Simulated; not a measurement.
Consider FeB₄ (space group Pnnm, No. 58; a = 4.465 Å, b = 5.261 Å, c = 2.989 Å; non-magnetic).

Method: PBEsol (PAW, spin-orbit coupling left out).

Base values:

```
Property                              Value
-----------------------------  ------------
Density                          4.69 g/cm³
Magnetic state                 non-magnetic
Shortest interatomic distance    3.210 bohr
Largest site moment                 0.00 μB
```

Modification: full substitution B → Ru, then cell and atoms are relaxed.

Tabulated Pauling electronegativity and covalent radius: B 2.04, 0.84 Å; Ru 2.20, 1.46 Å.

Problem. What happens to the density, magnetic state, shortest interatomic distance and largest site moment?

Solution. The density goes up by 5.63 g/cm³, from 4.69 g/cm³ to 10.32 g/cm³; the magnetic state goes from non-magnetic to ferromagnetic; the shortest interatomic distance grows by 1.3144 bohr to 4.525 bohr; the largest site moment goes from zero to 2.50 μB.

Other magnetic orders, which the real material may have, were not ruled out. Whether these cells are dynamically stable was not tested. As relaxed here, FeRu4 is a hypothetical phase, not in the database extracts checked. Starting moments died away, wholly or in part, for B → Ru and the base; another magnetic solution may exist. Spin-polarised in the final run: FeRu4; the other runs are not. FeRu4 changed shape or symmetry markedly on relaxing and may have left the parent's structure type.
